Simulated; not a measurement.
DFT, PBE, plane waves, the program's default PAW files, spin-polarised: Ni(111) slab of 5 layers, 2x2, atoms displaced (Ni20), unrelaxed, 20 atoms, spin-polarised from a ferromagnetic start (1 μB on Ni). Basis and mesh were picked for this test and aren't claimed converged.

```
Property                                                           Result
---------------------------------------  --------------------------------
cell                                     4.98, 4.98, 22.14 Å; 90, 90, 60°
distance to the nearest atom                               2.38 to 2.46 Å
task                                                         single point
k mesh                                                              6×6×1
hamiltonian.xc                                                        pbe
kind of files                                                         paw
scf.occupations.method                                        fermi_dirac
scf.occupations.width                                              0.1 eV
output.forces                                                        true
magnetization.spin_polarized                                         true
memory maximum (--max-ram)                                         200GiB
accuracy                                                 medium (default)
basis.precision                                            auto (default)
basis.xc_grid                                                 2 (default)
scf.eigensolver.kind                                       auto (default)
scf.convergence.dr2_threshold                             1e-07 (default)
scf.lower_state_search                                    light (default)
k-points after symmetry (for each spin)                                20
bands at the start                                                    228
electrons                                                             360
plane waves at Γ                                                     9295
cutoff (eV)                                                           420
FFT grid                                                        36×36×150
symmetry operations                                                     1
```

Settings of this run: scf.mixing.algorithm = auto, scf.mixing.preconditioner = none; 32 threads.

```
iteration  dr2 (eV)     Hψ
---------  --------  -----
1            1.41e1  38757
2            1.10e2  15266
3            2.64e1  13543
4           6.82e-1  10714
5            8.10e1  20298
6            8.77e1  16364
7            1.71e1  14918
8           6.77e-1  15004
9           1.66e-1  12952
10          2.71e-2  13715
11          9.14e-3  13830
12          7.73e-2  14290
13          1.06e-1  18999
14          4.36e-3  11607
15          5.93e-3  12631
16          3.54e-4   9190
17          1.58e-4  17073
18          5.42e-5  12948
19          1.26e-5  12845
20          6.74e-6  13181
21          1.04e-5  12603
22          9.05e-6  11525
23          5.38e-6   9423
24          6.40e-6   9121
25          1.25e-5  11896
26          5.90e-7   9169
27          1.45e-7   9900
28          8.86e-8  10156
29          3.62e-8  12742
30          3.68e-8  12895
31          1.55e-7   9123
32          4.21e-8  12512
33          3.15e-7   9124
34          4.92e-7   9127
35          2.26e-8  19525
```

It converged after 35 SCF iterations. The residual passes the threshold 7 iterations ahead of the end: the program's stop has further conditions (on the energy's change, on-site and spin residuals, and checks that can put off the close).

Q: Which change of one setting makes this cycle converge in far fewer steps?

A: One answer among several that fit: scf.mixing.preconditioner = auto (default) (17 SCF iterations), all else kept; it takes 18 s against 30 s on an otherwise empty node (AMD EPYC (Zen 5)). The other changes of this size gave: scf.mixing.preconditioner = local_kerker (24); scf.mixing.preconditioner = kerker (64). In that run the program took: scf.mixing.algorithm MSR1, scf.mixing.preconditioner LDOS, scf.eigensolver.kind band_cg, --slots 32, --kpoint-pools 1. The change moves the result by: energy under 0.001 meV/atom, forces (largest component) 0.012 meV/Å, magnetization under 0.001 μB/atom, absolute magnetization under 0.001 μB/atom.

Keys are those of the program.
